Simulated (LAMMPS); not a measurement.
Chemical order in Cu (fcc) with 10 % of Cu sites Ta, bulk, by atom swaps with MD.

Method: classical MD, pair style eam/alloy, file CuTa.eam.alloy, run in LAMMPS.

```csv
T (K),"Warren-Cowley parameter Cu-Ta, first shell (negative: neighbours more often than at random; error set to 0.002 at least)",energy change
470,0.094 ± 0.005,-5 meV/atom
780,0.098 ± 0.002,-6 meV/atom
1090,0.082 ± 0.002,-4 meV/atom
```

The fcc solid solution is hypothetical: Cu and Ta hardly mix in equilibrium. Each run started from a random arrangement and made about 17 swap attempts per atom, so the order may fall short of equilibrium, above all at 470 K, and the values don't show how order depends on temperature in equilibrium. Errors shown are sampling errors alone.
